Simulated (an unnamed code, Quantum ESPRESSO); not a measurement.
An unnamed-code input for a self-consistent single point of Li2Mg (Cmcm, 6 atoms in the cell) (DFT, PBEsol, plane waves, PAW files made with PBE):

Unnamed-code input:
```yaml
crystal:
  lattice:
    - [1.64531500, -7.42299000, 0.00000000]
    - [1.64531500, 7.42299000, 0.00000000]
    - [0.00000000, 0.00000000, 4.90307000]
  atoms:
    - { symbol: Li, position: [0.59219000, 0.40781000, 0.75000000] }
    - { symbol: Li, position: [0.40781000, 0.59219000, 0.25000000] }
    - { symbol: Li, position: [0.25318000, 0.74682000, 0.75000000] }
    - { symbol: Li, position: [0.74682000, 0.25318000, 0.25000000] }
    - { symbol: Mg, position: [0.92304000, 0.07696000, 0.75000000] }
    - { symbol: Mg, position: [0.07696000, 0.92304000, 0.25000000] }
kpoints:
  mp_grid: { grid: [8, 8, 6] }
hamiltonian:
  xc: pbesol
  pseudopotentials: { paw: { folder: ./paw }, kind: paw }
scf:
  occupations: { method: fermi_dirac, width: 0.136 }
output:
  forces: true
  eigenvalues: true
  stress: true
```

Write the same calculation as an input for Quantum ESPRESSO.

One input that does it (others would too):

```fortran
&CONTROL
   calculation = 'scf',
   prefix = 'li2mg',
   outdir = './tmp',
   pseudo_dir = './',
   verbosity = 'high',
   tprnfor = .true.,
   tstress = .true.,
/
&SYSTEM
   ibrav = 0,
   nat = 6,
   ntyp = 2,
   ecutwfc = 40,
   ecutrho = 320,
   occupations = 'smearing',
   smearing = 'fermi-dirac',
   degauss = 0.0099958,
   input_dft = 'pbesol',
/
&ELECTRONS
   conv_thr = 1.0e-11,
/
ATOMIC_SPECIES
Li     6.9400  li_pbe_v1.4.uspp.F.UPF
Mg    24.3050  Mg.pbe-n-kjpaw_psl.0.3.0.UPF
ATOMIC_POSITIONS {bohr}
Li    3.1091947387   -2.5863753540    6.9490946024
Li    3.1091947387    2.5863753540    2.3163648675
Li    3.1091947387    6.9244946836    6.9490946024
Li    3.1091947387   -6.9244946836    2.3163648675
Mg    3.1091947387  -11.8683179279    6.9490946024
Mg    3.1091947387   11.8683179279    2.3163648675
K_POINTS {automatic}
8 8 6  0 0 0
CELL_PARAMETERS {bohr}
   3.1091947387   -14.0274181258     0.0000000000
   3.1091947387    14.0274181258     0.0000000000
   0.0000000000     0.0000000000     9.2654594699
```

Basis settings and potentials, where a program has them, do not carry over. This input uses DFT, PBEsol, plane waves, SSSP 1.1.2 efficiency (PBE) pseudopotentials.

The starting cell comes from a database of computed structures (which also holds hypothetical and non-ambient phases and stackings), without a prior relaxation at this level.
